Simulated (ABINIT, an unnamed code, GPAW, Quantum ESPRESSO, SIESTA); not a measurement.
**Code comparison for SrMg2 (Fd-3m, 6 atoms in the cell)**

Self-consistent single point.

```xyz
6
Lattice="0.0000 4.5448 4.5448 4.5448 0.0000 4.5448 4.5448 4.5448 0.0000" Properties=species:S:1:pos:R:3 pbc="T T T"
Sr     4.5448     4.5448     4.5448
Sr     6.8171     6.8171     6.8171
Mg     3.4086     3.4086     1.1362
Mg     3.4086     1.1362     3.4086
Mg     1.1362     1.1362     1.1362
Mg     1.1362     3.4086     3.4086
```

Shared settings, as the unnamed code writes them: kpoints.mp_grid.grid = 5 5 5; scf.occupations.method = gaussian; scf.occupations.width = 0.0037 Ry. Potentials and cutoffs stand in the table.

| code | model | pressure (GPa) | cutoff |
|---|---|---|---|
| Quantum ESPRESSO | PBEsol, PseudoDojo standard norm-conserving (PBESOL) pseudopotentials | -0.70 | 85 Ry |
| ABINIT | PBEsol, norm-conserving pseudopotentials (PseudoDojo nc-sr-04 PBEsol standard) | -0.70 | 1143 eV |
| SIESTA | GGA PBEsol, numerical atomic orbitals DZP, PseudoDojo PBEsol standard norm-conserving potentials (rewritten from UPF to PSML) | 2.99 | grid 300 Ry |
| unnamed code | PBEsol, PAW files made with PBE | -0.70 | 30.9 Ry |
| GPAW | PBEsol, GPAW PAW datasets PBEsol (made by gpaw-setup) | -0.62 | 850 eV |

The spread over the programs that give each value: pressure within 3.69 GPa.

SIESTA uses small atom-centred bases, whose incompleteness enters pressures, forces and empty levels differently from a plane-wave cutoff. The unnamed code's pressure is given at a fixed set of plane waves, as the other plane-wave codes print theirs. In the pressure, SIESTA (by 3.69) lies more than 1 GPa from the median of the plane-wave programs.

On the base mesh (4 4 4) the same programs gave: the unnamed code pressure -0.68 GPa; Quantum ESPRESSO pressure -0.68 GPa; ABINIT pressure -0.68 GPa; GPAW pressure -0.61 GPa; SIESTA pressure 2.98 GPa.

The starting cell comes from a database of computed structures (which also holds hypothetical and non-ambient phases and stackings), without a prior relaxation at this level.

Left out of this page: CP2K (unsound by tests on forces, stress, charge or solver warnings); Elk and FLEUR (not drawn, or without a comparable value).

Keys are those of the unnamed code.
